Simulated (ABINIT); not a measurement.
**A self-consistent single point of TiIn (P4/mmm, 2 atoms in the cell) with ABINIT**

Computed with PBEsol, norm-conserving pseudopotentials (PseudoDojo nc-sr-04 PBEsol standard) (plane waves; ABINIT 10.0.3).

This input was run:

```
# TiIn, PseudoDojo nc-sr-04 PBEsol standard
pp_dirpath "./"
pseudos "Ti.upf, In.upf"
acell 3*1.0
rprim
         5.6002241573    0.0000000000    0.0000000000
         0.0000000000    5.6002241573    0.0000000000
         0.0000000000    0.0000000000    8.0111235190
natom 2
ntypat 2
znucl 22 49
typat 1 2
xred
         0.5000000000    0.5000000000    0.5000000000
         0.0000000000    0.0000000000    0.0000000000
ecut 42
occopt 3
tsmear 0.00367493
nband 18
kptopt 1
ngkpt 15 15 10
nshiftk 1
shiftk 0 0 0
nstep 50
tolvrs 1.0e-12
prtwf 0
prtden 0
```

The program printed (abridged):

```
 Symmetries : space group P4/m m m (#123); Bravais tP (primitive tetrag.)

 -outvars: echo values of preprocessed input variables --------
            acell      1.0000000000E+00  1.0000000000E+00  1.0000000000E+00 Bohr
             ecut      4.20000000E+01 Hartree
              ixc     -116133
         kptrlatt       15    0    0      0   15    0      0    0   10
          kptrlen      8.01112352E+01
            natom           2
            nband          18
            ngfft          36      36      48
             nkpt         216
            nstep          50
             nsym          16
           ntypat           2
           occopt           3
            rprim      5.6002241573E+00  0.0000000000E+00  0.0000000000E+00
                       0.0000000000E+00  5.6002241573E+00  0.0000000000E+00
                       0.0000000000E+00  0.0000000000E+00  8.0111235190E+00
          spgroup         123
           tolvrs      1.00000000E-12
           tsmear      3.67493000E-03 Hartree
            typat      1  2
             xred      5.0000000000E-01  5.0000000000E-01  5.0000000000E-01
                       0.0000000000E+00  0.0000000000E+00  0.0000000000E+00
            znucl       22.00000   49.00000

== DATASET  1 ==================================================================

 Real(R)+Recip(G) space primitive vectors, cartesian coordinates (Bohr,Bohr^-1):
 R(1)=  5.6002242  0.0000000  0.0000000  G(1)=  0.1785643  0.0000000  0.0000000
 R(2)=  0.0000000  5.6002242  0.0000000  G(2)=  0.0000000  0.1785643  0.0000000
 R(3)=  0.0000000  0.0000000  8.0111235  G(3)=  0.0000000  0.0000000  0.1248264
 Unit cell volume ucvol=  2.5124895E+02 bohr^3
 Angles (23,13,12)=  9.00000000E+01  9.00000000E+01  9.00000000E+01 degrees

 getcut: wavevector=  0.0000  0.0000  0.0000  ngfft=  36  36  48
         ecut(hartree)=     42.000   => boxcut(ratio)=   2.05380

12 -116133 2 -1 1586                          pspcod,pspxc,lmax,lloc,mmax
     nproj     2     2     2

12 -116133 2 -1 1940                          pspcod,pspxc,lmax,lloc,mmax
     nproj     2     2     2

   9.98726176E+02                                ecore*ucvol(ha*bohr**3)

_setup2: Arith. and geom. avg. npw (full set) are    3266.283    3266.275

--- !BeginCycle
solver: {iscf: 7, nstep: 50, nline: 4, wfoptalg: 0, }
tolerances: {tolvrs: 1.00E-12, }
...

     iter   Etot(hartree)      deltaE(h)  residm     vres2
 ETOT  1  -125.14048562997    -1.251E+02 5.116E-01 1.360E+02
 ETOT  2  -125.53052328910    -3.900E-01 1.544E-01 5.095E+02
 ETOT  3  -125.61396379079    -8.344E-02 3.303E-02 6.244E+00
 ETOT  4  -125.61522910865    -1.265E-03 2.033E-02 2.336E+00
 ETOT  5  -125.61558006520    -3.510E-04 2.073E-02 2.772E-02
 ETOT  6  -125.61558636523    -6.300E-06 1.127E-02 9.307E-05
 ETOT  7  -125.61558645476    -8.953E-08 8.775E-03 8.100E-05
 ETOT  8  -125.61558647096    -1.620E-08 5.683E-03 5.571E-06
 ETOT  9  -125.61558647222    -1.260E-09 2.781E-03 4.309E-07
 ETOT 10  -125.61558647233    -1.066E-10 2.631E-03 1.045E-08
 ETOT 11  -125.61558647234    -4.931E-12 1.469E-03 1.025E-09
 ETOT 12  -125.61558647234     5.542E-13 9.221E-04 1.365E-13

 At SCF step   12       vres2   =  1.36E-13 < tolvrs=  1.00E-12 =>converged.

 Cartesian components of stress tensor (hartree/bohr^3)
  sigma(1 1)=  2.45423900E-05  sigma(3 2)=  0.00000000E+00
  sigma(2 2)=  2.45423900E-05  sigma(3 1)=  0.00000000E+00
  sigma(3 3)=  3.50376999E-05  sigma(2 1)=  0.00000000E+00

 ----iterations are completed or convergence reached----

 reduced coordinates (array xred) for    2 atoms
       0.500000000000      0.500000000000      0.500000000000
       0.000000000000      0.000000000000      0.000000000000
 cartesian forces (eV/Angstrom) at end:
    1     -0.00000000000000    -0.00000000000000    -0.00000000000000
    2     -0.00000000000000    -0.00000000000000    -0.00000000000000
 frms,max,avg= 0.0000000E+00 0.0000000E+00   0.000E+00  0.000E+00  0.000E+00 e/A
 length scales=  1.000000000000  1.000000000000  1.000000000000 bohr
              =  0.529177208590  0.529177208590  0.529177208590 angstroms
 Fermi (or HOMO) energy (hartree) =   0.35561   Average Vxc (hartree)=  -0.44026
 Eigenvalues (hartree) for nkpt= 216  k points:
 kpt#   1, nband= 18, wtk=  0.00044, kpt=  0.0000  0.0000  0.0000 (reduced coord)
  -1.72801   -0.86520   -0.85131   -0.85131   -0.19554   -0.18295   -0.16800   -0.16800
  -0.16346    0.00013    0.30320    0.32777    0.33018    0.42186    0.42186    0.45350
   0.56083    0.63271
      occupation numbers for kpt#   1
   2.00000    2.00000    2.00000    2.00000    2.00000    2.00000    2.00000    2.00000
   2.00000    2.00000    2.00000    1.99897    1.99802    0.00000    0.00000    0.00000
   0.00000    0.00000
 prteigrs : prtvol=0 or 1, do not print more k-points.

--- !EnergyTerms
comment             : Components of total free energy in Hartree
kinetic             :  6.52714482464236E+01
hartree             :  2.35673809477809E+01
xc                  : -2.85276890898493E+01
Ewald energy        : -9.01790287455234E+01
psp_core            :  3.97504622575453E+00
local_psp           : -8.54895748529037E+01
non_local_psp       : -1.42311726569628E+01
internal            : -1.25613589925280E+02
'-kT*entropy'       : -1.99654705567692E-03
total_energy        : -1.25615586472336E+02
total_energy_eV     : -3.41817394229776E+03
band_energy         : -8.61951006596701E+00
...

-Cartesian components of stress tensor (GPa)         [Pressure= -8.2499E-01 GPa]
- sigma(1 1)=  7.22061921E-01  sigma(3 2)=  0.00000000E+00
- sigma(2 2)=  7.22061921E-01  sigma(3 1)=  0.00000000E+00
- sigma(3 3)=  1.03084455E+00  sigma(2 1)=  0.00000000E+00

 Calculation completed.
```

The run converged in 12 iterations.

The starting cell comes from a database of computed structures (which also holds hypothetical and non-ambient phases and stackings), without a prior relaxation at this level. Its lattice was rescaled by a random factor within 2.5 % of one. Spin polarisation is off.

Cost on one core of a shared machine: roughly 9 min.
